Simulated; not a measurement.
## Effect of uniaxial stress, 8 GPa compression along x on TaC

The reference is TaC in the rock salt structure (space group Fm-3m, No. 225; a = 4.463 Å; relaxed with 0.1 eV smearing). Axes: x, y, z lie along the cube axes.

Perturbation: uniaxial stress, 8 GPa compression along x; all other stress components relax to zero.

Computed with Kohn–Sham DFT with the r2SCAN functional, run with PAW and 500 eV plane waves, no spin-orbit coupling, earlier PAW set. k-mesh 22×22×22 (Γ-centred); smearing 0.1 eV (Fermi–Dirac).

- Space group = I4/mmm (No. 139) (base Fm-3m (No. 225))
- Shortest interatomic distance = 2.208 Å (base 2.231 Å)
- Energy relative to the base (free energy F) = +2.9 meV/atom
- Band gap = zero (base zero)
- Strain response (xx, yy, zz) = (−1.06, +0.16, +0.16) %
- Secant Young's modulus along x = 760 GPa
- Mean lateral Poisson ratio = 0.15

Cost of the whole job for the changed cell (relaxation, final SCF and bands): very roughly 2.8 core-minutes.

Beyond what the load breaks, stability against distortions was not tested. The final runs are not spin-polarised. An odd electron count without spin: TaC.
